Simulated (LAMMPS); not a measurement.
Film growth with the substrate temperature varied; first case: 160 Zn and 160 S atoms arriving one at a time, 3 ps apart with 0.2 eV each, on 1162 Å² of the (001) face of ZnSe (zinc blende) held at 360 K.

Model: classical MD, pair style sw, file CdTeZnSeHgS0.sw, run in LAMMPS.

```json
[
 {"T (K)": "360", "crystalline share": "0.87", "film": "crystalline", "roughness": "1.5 Å", "height": "6.5 Å", "below the old surface": "2 of 318"},
 {"T (K)": "720", "crystalline share": "0.90", "film": "crystalline", "roughness": "1.8 Å", "height": "6.4 Å", "below the old surface": "0 of 318"},
 {"T (K)": "1080", "crystalline share": "0.99", "film": "crystalline", "roughness": "1.5 Å", "height": "6.1 Å", "below the old surface": "12 of 316"}
]
```

Caution: growth rates of MD are many orders above those of real deposition.

Caution: the face is polar, and the species on top of the substrate isn't recorded.
